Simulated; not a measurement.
Start of a relaxation of (Al,Ga,In)P alloy cell Al5Ga6In5P16 (zinc blende start), prepared with a machine-learned potential:

```yaml
crystal:
  lattice:
    - [-5.62202, 5.62234, 5.62287]
    - [5.62145, -5.62076, 5.62072]
    - [5.62210, 5.62084, -5.62129]
  atoms:
    - { symbol: In, position: [0.00370, 0.25466, 0.75249] }
    - { symbol: Ga, position: [0.00002, 0.50333, 0.50000] }
    - { symbol: Al, position: [0.00163, 0.75014, 0.24860] }
    - { symbol: Ga, position: [0.25219, 0.00007, 0.75045] }
    - { symbol: Al, position: [0.00675, 0.99751, 0.00605] }
    - { symbol: In, position: [0.24980, 0.24676, 0.49728] }
    - { symbol: Ga, position: [0.24750, 0.49793, 0.24760] }
    - { symbol: In, position: [0.49482, 0.74818, 0.75191] }
    - { symbol: Ga, position: [0.25078, 0.75491, 0.00456] }
    - { symbol: Al, position: [0.49545, 0.99789, 0.49195] }
    - { symbol: Al, position: [0.50029, 0.24766, 0.24699] }
    - { symbol: Al, position: [0.76148, 0.50738, 0.75544] }
    - { symbol: Ga, position: [0.49828, 0.50185, 0.00328] }
    - { symbol: In, position: [0.74998, 0.74403, 0.49374] }
    - { symbol: Ga, position: [0.73896, 0.99407, 0.24640] }
    - { symbol: In, position: [0.74962, 0.25376, 0.00414] }
    - { symbol: P, position: [0.26352, 0.51803, 0.01533] }
    - { symbol: P, position: [0.23432, 0.75065, 0.75314] }
    - { symbol: P, position: [0.24890, 0.98600, 0.49879] }
    - { symbol: P, position: [0.48581, 0.25075, 0.99920] }
    - { symbol: P, position: [0.25334, 0.25107, 0.23885] }
    - { symbol: P, position: [0.51512, 0.49858, 0.76390] }
    - { symbol: P, position: [0.48802, 0.74823, 0.48806] }
    - { symbol: P, position: [0.76337, 0.00037, 0.01391] }
    - { symbol: P, position: [0.49655, 0.99921, 0.24735] }
    - { symbol: P, position: [0.73601, 0.24983, 0.73700] }
    - { symbol: P, position: [0.74881, 0.48466, 0.49800] }
    - { symbol: P, position: [0.00480, 0.75129, 0.00325] }
    - { symbol: P, position: [0.75104, 0.75018, 0.23539] }
    - { symbol: P, position: [0.01203, 0.99900, 0.76168] }
    - { symbol: P, position: [0.98342, 0.24798, 0.48220] }
    - { symbol: P, position: [0.01370, 0.51406, 0.26305] }
```

The numbers are results of PBE (plane waves to 420 eV, PAW), not measurements. Scalar-relativistic, without spin–orbit coupling. Its k-point mesh 3×3×3, Fermi–Dirac width 0.01 eV.

Held fixed: nothing of the cell; free forces relaxed under 0.03 eV/Å.

Task: What does it relax into, and how much energy is released?

Result: The energy falls by 0.110 eV, and the end has space group P1.

```yaml
crystal:
  lattice:
    - [-5.63837, 5.65615, 5.64081]
    - [5.63874, -5.65304, 5.63808]
    - [5.63943, 5.65411, -5.63771]
  atoms:
    - { symbol: In, position: [0.00149, 0.25348, 0.75184] }
    - { symbol: Ga, position: [0.99707, 0.50125, 0.49969] }
    - { symbol: Al, position: [0.00248, 0.75028, 0.24925] }
    - { symbol: Ga, position: [0.24889, 0.99738, 0.75317] }
    - { symbol: Al, position: [0.00783, 0.99892, 0.00559] }
    - { symbol: In, position: [0.25043, 0.24610, 0.49614] }
    - { symbol: Ga, position: [0.25086, 0.50412, 0.24832] }
    - { symbol: In, position: [0.49832, 0.75012, 0.75176] }
    - { symbol: Ga, position: [0.25024, 0.75371, 0.00366] }
    - { symbol: Al, position: [0.49224, 0.99743, 0.49100] }
    - { symbol: Al, position: [0.49768, 0.24681, 0.24757] }
    - { symbol: Al, position: [0.75334, 0.50029, 0.75179] }
    - { symbol: Ga, position: [0.50286, 0.50293, 0.00447] }
    - { symbol: In, position: [0.74999, 0.74573, 0.49602] }
    - { symbol: Ga, position: [0.74693, 0.99874, 0.24711] }
    - { symbol: In, position: [0.74986, 0.25369, 0.00346] }
    - { symbol: P, position: [0.26303, 0.51612, 0.01114] }
    - { symbol: P, position: [0.23686, 0.74797, 0.75293] }
    - { symbol: P, position: [0.24683, 0.98544, 0.50016] }
    - { symbol: P, position: [0.48777, 0.25019, 0.00182] }
    - { symbol: P, position: [0.25325, 0.25335, 0.23869] }
    - { symbol: P, position: [0.51225, 0.49819, 0.76166] }
    - { symbol: P, position: [0.49043, 0.75265, 0.48922] }
    - { symbol: P, position: [0.76609, 0.00203, 0.01160] }
    - { symbol: P, position: [0.49731, 0.00012, 0.24614] }
    - { symbol: P, position: [0.73344, 0.24597, 0.73534] }
    - { symbol: P, position: [0.74516, 0.48402, 0.49756] }
    - { symbol: P, position: [0.00210, 0.74825, 0.00220] }
    - { symbol: P, position: [0.75475, 0.75180, 0.23935] }
    - { symbol: P, position: [0.00931, 0.99889, 0.76237] }
    - { symbol: P, position: [0.98896, 0.24996, 0.48678] }
    - { symbol: P, position: [0.01197, 0.51406, 0.26220] }
```
